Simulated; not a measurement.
Strongest site found for several adsorbates on rock-salt TiC (100) (C + Ti on top).

Host crystal: rock-salt TiC, a metal or without a clear band gap (PBE).

Computed with PBE (plane waves to 420 eV, PAW).

Counted are starts at which the adsorbate stayed whole and on top. Thin slabs; no dispersion, zero-point or thermal terms; negative values mean more stable than the clean slab and the reference listed. A positive value doesn't mean that the free atom or radical fails to bind.

```csv
"adsorbate, area an adsorbate",reference,bonded to,E_ads (eV),shortest bond to the host (Å)
"Cu, 38 Å²",an atom of fcc Cu,C + 4 Ti,…,1.85
"Au, 38 Å²",an atom of fcc Au,C + 4 Ti,1.08,…
"CH3, 38 Å²",CH4(g) − ½ H2(g),C + 2 Ti,0.49,…
"OH, 9 Å²",H2O(g) − ½ H2(g),Ti,0.66,1.85
```

### Question
What belongs in the gaps?

### Answer

- Cu, 38 Å², E_ads (eV): 1.36
- Au, 38 Å², shortest bond to the host (Å): 2.05
- CH3, 38 Å², shortest bond to the host (Å): 1.54
